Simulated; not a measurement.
A periodic model of amorphous C64:

```
CELL_PARAMETERS angstrom
      8.41779     0.00000     0.00000
      0.00000     8.41779     0.00000
      0.00000     0.00000     8.41779
ATOMIC_POSITIONS crystal
  C  0.35116 0.04655 0.57695
  C  0.93431 0.98498 0.45510
  C  0.96901 0.88326 0.32719
  C  0.78408 0.75585 0.48929
  C  0.86440 0.66904 0.87719
  C  0.97096 0.23562 0.60055
  C  0.45443 0.56747 0.72850
  C  0.30625 0.14984 0.29132
  C  0.84436 0.89191 0.56615
  C  0.14910 0.16308 0.21721
  C  0.53549 0.47264 0.30888
  C  0.06159 0.37180 0.62527
  C  0.40693 0.41349 0.80138
  C  0.56480 0.94052 0.20667
  C  0.73477 0.05743 0.94202
  C  0.39465 0.48913 0.20270
  C  0.46577 0.56903 0.05823
  C  0.26477 0.79056 0.04470
  C  0.47728 0.45407 0.46223
  C  0.62243 0.32424 0.97071
  C  0.41436 0.18979 0.17477
  C  0.86279 0.21739 0.73116
  C  0.24185 0.95638 0.99200
  C  0.72496 0.89434 0.98172
  C  0.84067 0.46854 0.28350
  C  0.32140 0.30233 0.71671
  C  0.63682 0.16373 0.01570
  C  0.46736 0.40471 0.97145
  C  0.31317 0.99677 0.84451
  C  0.98921 0.45727 0.75262
  C  0.38448 0.85827 0.76444
  C  0.51397 0.83310 0.49299
  C  0.06719 0.89264 0.19555
  C  0.15288 0.74940 0.16197
  C  0.12169 0.60476 0.25091
  C  0.80132 0.81859 0.85202
  C  0.62136 0.70485 0.51833
  C  0.37208 0.68666 0.97728
  C  0.22726 0.37833 0.58232
  C  0.37351 0.33504 0.10392
  C  0.13799 0.02476 0.11110
  C  0.64516 0.63383 0.09837
  C  0.89642 0.73463 0.36132
  C  0.65009 0.82286 0.11102
  C  0.75452 0.41644 0.92582
  C  0.30089 0.43673 0.45201
  C  0.37907 0.06228 0.41270
  C  0.99837 0.61227 0.79847
  C  0.31254 0.12581 0.72325
  C  0.98071 0.13999 0.46546
  C  0.49670 0.94082 0.36093
  C  0.41281 0.89402 0.61048
  C  0.75910 0.57622 0.96994
  C  0.90386 0.32373 0.27396
  C  0.80441 0.07761 0.79101
  C  0.67715 0.52554 0.24572
  C  0.95638 0.59502 0.30509
  C  0.53040 0.56307 0.57782
  C  0.25121 0.51550 0.30357
  C  0.54303 0.09588 0.13483
  C  0.01113 0.21510 0.30916
  C  0.86411 0.36078 0.81493
  C  0.82349 0.92452 0.72675
  C  0.41414 0.70570 0.81926
```

The numbers are results of PBE, scalar-relativistic without spin-orbit coupling (plane waves to 420 eV, PAW), not measurements. Neutral PBE cell, which sets pressure and energy (the geometry was relaxed on one k-point): sampling: a 2×2×2 Γ-centred mesh; Fermi-Dirac width 0.01 eV; collinear spin, started from moments on atoms. In the spin-polarised cell the level spacing at the Fermi energy can part levels of unlike spin.

The cell was made by melting and quenching with the CHGNet potential and then relaxed with DFT. The hot cell started wider than the set density and was brought back towards it in steps. It is the lowest in DFT energy of 2 quenches. It is a model cell: composition and starting density were chosen by hand, and all elements were melted together. No dispersion term was used. A short ab initio anneal came between quench and relaxation. Its density started from a set value of 2.14 and ended at 2.14 g/cm³. Cooling (nominally 410 K/ps over its main leg) ran many orders faster than in experiment, which tends to leave more defects and strain. Values belong to this one cell and scatter from quench to quench. The volume was held where the preparation left it.

Task: Give the pressure, the energy against reference phases and the spacing of the highest filled and lowest empty levels.

Result: 
| Item | Value |
|---|---|
| Pressure on a 2×2×2 Γ-centred mesh | 8.34 GPa |
| Largest force and stress component on that mesh (the relaxation ran on one k-point at (1/4, 1/4, 1/4)) | 0.38 eV/Å and 10.8 GPa |
| Energy relative to graphite (lowest mix at this level among the phases computed, not always the ambient ones) | 0.628 eV/atom |
| Level spacing at the Fermi energy on a 2×2×2 Γ-centred mesh (PBE) | none: by band count, filled and empty bands overlap by 0.045 eV |
| Net moment | 0.23 μB (unpaired spins of both signs, a broken-symmetry state) |

Task: At PBE and the zone centre, how localised are the states just below and above the Fermi level (participation number: the atoms over which a state spreads)?

Result: These states are from a separate self-consistent run at the zone centre alone, which has a level spacing of 0.18 eV and larger local moments than the 2×2×2 mesh gives. The highest filled state is spread over 27.3 atoms' worth, largest on C48, with weights by element (charge in smoothed Voronoi cells) C 1.00. The lowest empty state is spread over 30.2 atoms' worth, largest on C39, with weights by element (charge in smoothed Voronoi cells) C 1.00.

On the 2×2×2 mesh the levels at the Fermi energy are partly filled. A closed spacing in one fast-quenched cell at PBE doesn't show the material to be a metal.

Neighbours within C-C 1.74 Å count as bonded.

A PBE run started with 1 μB on atoms that lack a bond or may hold spare charge kept moments and lay lower, so the cell was relaxed again with them.
